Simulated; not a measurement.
# TlCl: response to strain

Consider TlCl in the CsCl type structure (space group Pm-3m, No. 221; a = 3.9001 Å). Axes: x, y, z lie along the cube axes.

Strains are applied to the cell and any free atomic positions relax; under biaxial strain the out-of-plane vector relaxes too.

All numbers come from PBE, without spin-orbit coupling.

Candidates:
(a) biaxial strain +1.67 %, plane normal [111], relaxed out of plane
(b) biaxial strain −2.08 %, plane normal [111], relaxed out of plane
(c) biaxial strain +2.50 %, plane normal [111], relaxed out of plane
(d) biaxial strain +1.25 %, plane normal [111], relaxed out of plane
(e) biaxial strain +2.08 %, plane normal [111], relaxed out of plane

Question: Order them by out-of-plane strain, highest first.

Answer: (b) biaxial strain −2.08 %, plane normal [111], relaxed out of plane (+3.42 %), (d) biaxial strain +1.25 %, plane normal [111], relaxed out of plane (-1.42 %), (a) biaxial strain +1.67 %, plane normal [111], relaxed out of plane (-1.83 %), (e) biaxial strain +2.08 %, plane normal [111], relaxed out of plane (-2.20 %), (c) biaxial strain +2.50 %, plane normal [111], relaxed out of plane (-2.56 %)

Whether these cells are dynamically stable was not tested.
